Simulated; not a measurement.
A computed series for GeI2: response to strain

Take GeI₂ in the CdI2 type structure (space group P-3m1, No. 164; a = 4.214 Å, c = 6.844 Å; a model cell) as the base.

Strains are applied to the cell and any free atomic positions relax.

Level of theory: PBE-D3(BJ) (plane waves to 420 eV, PAW, no SOC).

Notes on the quantities. energy relative to the base: free energy F.

```tsv
isotropic strain (%)	energy relative to the base (meV/atom)
0	0.0
0.94	1.4
1.94	5.9
1.95	?
2.9	12.6
```

**Question.** Fit ΔE = Aε² + Bε³ (ε in %) to the rows shown and predict the withheld row.

**Answer.** Least squares on the printed values gives A = 1.69 and B = -0.067 meV/atom (largest residual 0.0 meV/atom); this predicts 5.9 meV/atom, and the run gives 6.0 meV/atom, in agreement.

Whether these cells are dynamically stable was not tested.

The program is a code for electronic structure.
